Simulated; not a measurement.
Response to strain and stress in InSb

Base system: InSb in the rock salt structure (space group Fm-3m, No. 225).

```
CELL_PARAMETERS angstrom
      0.00000     3.04400     3.04400
      3.04400     0.00000     3.04400
      3.04400     3.04400     0.00000
ATOMIC_POSITIONS crystal
  Sb 0.00000 0.00000 0.00000
  In 0.50000 0.50000 0.50000
```

Cartesian axes are those of the cell as printed.

Atoms relax in every strained cell; under biaxial strain the out-of-plane vector relaxes, under stress the whole cell.

The values are results of r2SCAN (PAW; 500 eV plane waves; without spin-orbit coupling), not measurements.

Notes on the quantities. energy relative to the base: free energy F.

```csv
variant,pressure,shortest interatomic distance,space group,energy relative to the base
base,0.0 GPa,3.044 Å,Fm-3m (No. 225),0 meV/atom
"biaxial strain +3.01 %, plane normal [001]",-2.1 GPa,3.010 Å,I4/mmm (No. 139),+18 meV/atom
"biaxial strain +4.18 %, plane normal [001]",-2.7 GPa,2.998 Å,I4/mmm (No. 139),+34 meV/atom
uniaxial strain ε_zz = −4.21 %,2.9 GPa,2.916 Å,I4/mmm (No. 139),+22 meV/atom
shear ε_xy = +2.01 %,0.0 GPa,3.044 Å,Immm (No. 71),+1.1 meV/atom
```

Each relaxation kept the symmetry of its starting cell; stability was not tested. At ambient pressure real InSb has the zinc blende structure; the rock salt cell relaxed at zero pressure is hypothetical.
